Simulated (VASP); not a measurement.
**Lattice constant a of rock-salt oxides and chalcogenides of divalent metals: PBEsol against PBE**

VASP (plane waves, PAW); cells keep the symmetry of their structure type. Static lattice, each level at its own minimum.

Here x stands for PBE a and y for PBEsol less PBE.

```
solid  PBE a (Å)  PBEsol less PBE (Å)  cut-off (eV)
-----  ---------  -------------------  ------------
CdO        4.784                    ?           520
CaO        4.842               -0.063           520
MgSe       5.505               -0.056           520
BaO        5.617               -0.081           520
CaSe       5.966               -0.088           520
PbS        6.009               -0.104           520
SrTe       6.725               -0.109           520
BaTe       7.089               -0.120           520
```

Task: Fit y against x with a straight line, and predict the withheld value at x = 4.784.

Result: With u = x - 6.0, the rows have u = -1.1580, -0.4950, -0.3830, -0.0340, 0.0090, 0.7250, 1.0890. Means: u -0.035286, y -0.0887. About the means, the sum of products is -0.097864 and the sum of squares of u is 3.4367; the slope is their ratio. Least squares gives y = -0.0897 - 0.02848·u. Residuals (row less fit): -0.0063, 0.0196, -0.0022, 0.0007, -0.0140, 0.0013, 0.0007; standard error 0.0112 (degrees of freedom: 5). The slope is -0.0285 with a standard error of 0.0060. At the withheld row, u = -1.2160, so y = -0.0897 - 0.02848 × (-1.2160) = -0.0551 Å. The calculation gives -0.076 Å, 0.0209 Å below the prediction (32.7 % of the range of y in the table). The row lies outside the fitted rows, so this is an extrapolation. From the scatter of the fitted rows alone, a prediction at this place has a standard error of 0.0140 Å, so the miss is 1.5 times that.

The rows are a random draw from the solids of this series computed here; series whose standard error about the line passes 12 to 30 % of the range of y, or with no trend, aren't shown in this form.
